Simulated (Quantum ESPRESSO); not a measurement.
**Input and output of a self-consistent single point for HfO2 (Fm-3m, 3 atoms in the cell) (Quantum ESPRESSO)**

Method of the run: PBE, GBRV 1.5 ultrasoft (PBE) pseudopotentials (plane waves; Quantum ESPRESSO 7.5).

Input as run:

```fortran
&control
    calculation = 'scf'
    prefix = 'hfo2'
    outdir = './tmp/'
    pseudo_dir = './'
    tprnfor = .true.
    tstress = .true.
/
&system
    ibrav = 0
    nat = 3
    ntyp = 2
    ecutwfc = 40
    ecutrho = 320
    occupations = 'smearing'
    smearing = 'fermi-dirac'
    degauss = 0.0036749
/
&electrons
    conv_thr = 1.0d-10
    mixing_beta = 0.4
/
ATOMIC_SPECIES
Hf   178.4900  hf_pbe_v1.uspp.F.UPF
O     15.9990  o_pbe_v1.2.uspp.F.UPF
CELL_PARAMETERS angstrom
   0.00000000     2.54904100     2.54904100
   2.54904100     0.00000000     2.54904100
   2.54904100     2.54904100     0.00000000
ATOMIC_POSITIONS angstrom
Hf    0.00000000    0.00000000    0.00000000
O     3.82356150    3.82356150    3.82356150
O     1.27452050    1.27452050    1.27452050
K_POINTS automatic
9 9 9  0 0 0
```

Output, abridged:

```
     Message from routine setup:
     using ibrav=0 with symmetry is DISCOURAGED, use correct ibrav instead
     G-vector sticks info
     --------------------
     sticks:   dense  smooth     PW     G-vecs:    dense   smooth      PW
     Sum        1027     511    163                21595     7727    1411

     bravais-lattice index     =            0
     lattice parameter (alat)  =       6.8123  a.u.
     unit-cell volume          =     223.5409 (a.u.)^3
     number of atoms/cell      =            3
     number of atomic types    =            2
     number of electrons       =        24.00
     number of Kohn-Sham states=           16
     kinetic-energy cutoff     =      40.0000  Ry
     charge density cutoff     =     320.0000  Ry
     scf convergence threshold =      1.0E-10
     mixing beta               =       0.4000
     number of iterations used =            8  plain     mixing
     Exchange-correlation= SLA  PW   PBE  PBE
                           (   1   4   3   4   0   0   0)

     crystal axes: (cart. coord. in units of alat)
               a(1) = (   0.000000   0.707107   0.707107 )
               a(2) = (   0.707107   0.000000   0.707107 )
               a(3) = (   0.707107   0.707107   0.000000 )

     reciprocal axes: (cart. coord. in units 2 pi/alat)
               b(1) = ( -0.707107  0.707107  0.707107 )
               b(2) = (  0.707107 -0.707107  0.707107 )
               b(3) = (  0.707107  0.707107 -0.707107 )

     ./hf_pbe_v1.uspp.F.UPF
     Pseudo is Ultrasoft + core correction, Zval = 12.0
     Using radial grid of  921 points,  8 beta functions with:
     Q(r) pseudized with  6 coefficients,  rinner =    1.200   1.200   1.200
                                                       1.200   1.200   1.200
                                                       1.200

     ./o_pbe_v1.2.uspp.F.UPF
     Pseudo is Ultrasoft + core correction, Zval =  6.0
     Using radial grid of  737 points,  5 beta functions with:
     Q(r) pseudized with  8 coefficients,  rinner =    0.900   0.900   0.900
                                                       0.900   0.900

     atomic species   valence    mass     pseudopotential
     Hf               12.00   178.49000     Hf( 1.00)
     O                 6.00    15.99900     O ( 1.00)

     48 Sym. Ops., with inversion, found

   Cartesian axes

     site n.     atom                  positions (alat units)
         1        Hf     tau(   1) = (   0.0000000   0.0000000   0.0000000  )
         2        O      tau(   2) = (   1.0606602   1.0606602   1.0606602  )
         3        O      tau(   3) = (   0.3535534   0.3535534   0.3535534  )

     number of k points=    35  Fermi-Dirac smearing, width (Ry)=  0.0037
                       cart. coord. in units 2pi/alat
        k(    1) = (   0.0000000   0.0000000   0.0000000), wk =   0.0027435
        k(    2) = (   0.0785674   0.0785674  -0.0785674), wk =   0.0219479
        k(    3) = (   0.1571348   0.1571348  -0.1571348), wk =   0.0219479
   [... 32 lines left out ...]

     Dense  grid:    21595 G-vectors     FFT dimensions: (  40,  40,  40)

     Smooth grid:     7727 G-vectors     FFT dimensions: (  27,  27,  27)

     Initial potential from superposition of free atoms

     starting charge      22.0000, renormalised to      24.0000

     negative rho (up, down):  1.159E-01 0.000E+00

     Self-consistent Calculation

     iteration #  1     ecut=    40.00 Ry     beta= 0.40
     Davidson diagonalization with overlap
     ethr =  1.00E-02,  avg # of iterations =  2.0

     negative rho (up, down):  1.117E-01 0.000E+00

     total energy              =    -223.95690681 Ry
     estimated scf accuracy    <       1.10228594 Ry

     iteration #  2     ecut=    40.00 Ry     beta= 0.40
     Davidson diagonalization with overlap
     ethr =  4.59E-03,  avg # of iterations =  2.0

     negative rho (up, down):  1.112E-01 0.000E+00

     total energy              =    -224.01765467 Ry
     estimated scf accuracy    <       0.17938871 Ry

     iteration #  3     ecut=    40.00 Ry     beta= 0.40
     Davidson diagonalization with overlap
     ethr =  7.47E-04,  avg # of iterations =  2.0

     negative rho (up, down):  1.123E-01 0.000E+00

     total energy              =    -224.02466575 Ry
     estimated scf accuracy    <       0.02219740 Ry

   [... 7 blocks of this kind left out ...]

     iteration # 11     ecut=    40.00 Ry     beta= 0.40
     Davidson diagonalization with overlap
     ethr =  1.16E-11,  avg # of iterations =  3.7

     negative rho (up, down):  1.137E-01 0.000E+00

     total energy              =    -224.02958594 Ry
     estimated scf accuracy    <          1.3E-09 Ry

     iteration # 12     ecut=    40.00 Ry     beta= 0.40
     Davidson diagonalization with overlap
     ethr =  5.52E-12,  avg # of iterations =  2.3

     negative rho (up, down):  1.137E-01 0.000E+00

     End of self-consistent calculation

          k = 0.0000 0.0000 0.0000 (   941 PWs)   bands (ev):

   -48.9822 -17.4694 -17.4694 -17.4694  -6.3998  -3.4382   6.9466   6.9466
     6.9466  11.5863  11.5863  11.5863  16.0792  16.0792  17.9264  22.4573

          k = 0.0786 0.0786-0.0786 (   944 PWs)   bands (ev):

   -48.9807 -17.5200 -17.4750 -17.4750  -6.2403  -3.5715   7.0644   7.0644
     7.2697  11.2178  11.3627  11.3627  16.3052  16.3052  18.4245  21.9015

   [... 33 blocks of this kind left out ...]

     the Fermi energy is    13.9024 ev

!    total energy              =    -224.02958595 Ry
     estimated scf accuracy    <          1.8E-11 Ry
     smearing contrib. (-TS)   =      -0.00000000 Ry
     internal energy E=F+TS    =    -224.02958595 Ry

     The total energy is F=E-TS. E is the sum of the following terms:
     one-electron contribution =     -26.49650385 Ry
     hartree contribution      =      27.91516806 Ry
     xc contribution           =     -90.53529570 Ry
     ewald contribution        =    -134.91295445 Ry

     convergence has been achieved in  12 iterations

     negative rho (up, down):  1.137E-01 0.000E+00

     Forces acting on atoms (cartesian axes, Ry/au):

     atom    1 type  1   force =    -0.00000000   -0.00000000   -0.00000000
   [... zero for the other atoms too ...]

     Total force =     0.000000     Total SCF correction =     0.000000

     negative rho (up, down):  1.137E-01 0.000E+00
          total   stress  (Ry/bohr**3)                   (kbar)     P=      -24.92
  -0.00016942  -0.00000000  -0.00000000          -24.92       -0.00       -0.00
  -0.00000000  -0.00016942   0.00000000           -0.00      -24.92        0.00
  -0.00000000   0.00000000  -0.00016942           -0.00        0.00      -24.92

   JOB DONE.
```

The run converged in 12 iterations.

The starting cell comes from a database of computed structures (which also holds hypothetical and non-ambient phases and stackings), without a prior relaxation at this level. Its lattice was rescaled by a random factor within 2.5 % of one.
